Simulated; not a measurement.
Consider a periodic stack without vacuum, hcp Ru (1 0 0) on Si0.5Ge0.5, ordered in pairs of (001) planes (0 0 1), B on 3 of 3 substrate sites at each interface (film strained to the substrate, started from cuts of the bulks and a machine-learned relaxation; slabs B6Ge12Si12 and Ru32, which can lie off the formulas): substrate slab B6Ge12Si12, film Ru32, surface cells [[0, -1], [3, 1]] and [[2, 0], [1, 2]], film strained by -2.1 and +2.9 %, outermost planes Ge/Ge and Ru/Ru as cut, which need not be the usual terminations and can put a slab off its formula. Its start:

```
CELL_PARAMETERS angstrom
      5.60108     0.00000     0.04284
      2.81209     8.40161     0.05868
      2.75361     2.27276    20.91730
ATOMIC_POSITIONS crystal
  B  0.27165 0.81621 0.97870
  B  0.46385 0.43222 0.99407
  B  0.85988 0.53490 0.07916
  Ge 0.73425 0.12503 0.09319
  Ge 0.04721 0.34748 0.01710
  Ge 0.31768 0.79948 0.07590
  Ge 0.83818 0.97794 0.24838
  Ge 0.17217 0.30697 0.26202
  Ge 0.48925 0.66687 0.25259
  Ge 0.49053 0.11017 0.32757
  Ge 0.78903 0.46295 0.32515
  Ge 0.13307 0.80108 0.32604
  Ge 0.95200 0.76603 0.52151
  Ge 0.19659 0.19271 0.53200
  Ge 0.63748 0.41437 0.49843
  B  0.56650 0.10609 0.59629
  B  0.95227 0.38032 0.59572
  B  0.27350 0.75175 0.58514
  Si 0.32929 0.05916 0.10179
  Si 0.69913 0.38103 0.13625
  Si 0.01068 0.66139 0.12664
  Si 0.03209 0.17804 0.18737
  Si 0.32269 0.50788 0.19531
  Si 0.66758 0.85734 0.17503
  Si 0.30212 0.92642 0.39662
  Si 0.63036 0.25985 0.39517
  Si 0.95046 0.60585 0.39103
  Si 0.94581 0.07864 0.45804
  Si 0.25448 0.41530 0.45361
  Si 0.60190 0.74602 0.46143
  Ru 0.71604 0.25119 0.64198
  Ru 0.23132 0.22293 0.65101
  Ru 0.96983 0.72663 0.65133
  Ru 0.45387 0.74041 0.67027
  Ru 0.66874 0.59315 0.56725
  Ru 0.22522 0.50232 0.56256
  Ru 0.95607 0.99928 0.56920
  Ru 0.50130 0.92187 0.55534
  Ru 0.44819 0.20117 0.76356
  Ru 0.94639 0.20058 0.76744
  Ru 0.70449 0.69831 0.77461
  Ru 0.17664 0.70041 0.77507
  Ru 0.34147 0.46899 0.69115
  Ru 0.84872 0.47413 0.69009
  Ru 0.61070 0.97001 0.68891
  Ru 0.07066 0.97914 0.69390
  Ru 0.18296 0.16282 0.88046
  Ru 0.66139 0.18399 0.87275
  Ru 0.41114 0.67749 0.88798
  Ru 0.89142 0.66865 0.88988
  Ru 0.05062 0.43366 0.80598
  Ru 0.54840 0.45244 0.80037
  Ru 0.30438 0.93777 0.80431
  Ru 0.79007 0.94118 0.80755
  Ru 0.08608 0.06274 0.01059
  Ru 0.51404 0.16919 0.99925
  Ru 0.12445 0.62287 0.01194
  Ru 0.63079 0.61511 0.00469
  Ru 0.77997 0.38669 0.92433
  Ru 0.27000 0.42289 0.91439
  Ru 0.99770 0.91822 0.91614
  Ru 0.52425 0.92330 0.92813
```

The start was prepared with a machine-learned potential, and the result is one local minimum, with the in-plane cell held and forces under 0.04 eV/Å; the film can end far from its bulk form.

Method: PBE (plane waves to 420 eV, PAW). No spin–orbit coupling; the runs are not spin-polarised; PBE gaps are too small against experiment. Its k-point mesh 5×3×1, Fermi–Dirac width 0.05 eV.

Question: Predict the relaxed interface.

Answer: The period comes out as 20.87 Å and the heights between the nearest atoms of the two slabs at the two interfaces is -1.64 and -0.65 Å (negative because the outermost atoms of the two slabs overlap in height). The B–Ru contacts across the interfaces within 1.22 times the sum of covalent radii comes out as 29, mean 2.18 Å, the Ge–Ru contacts across the interfaces within 1.22 times the sum of covalent radii is 24, mean 2.55 Å and the Ru–Si contacts across the interfaces within 1.22 times the sum of covalent radii comes out as 9, mean 2.57 Å.
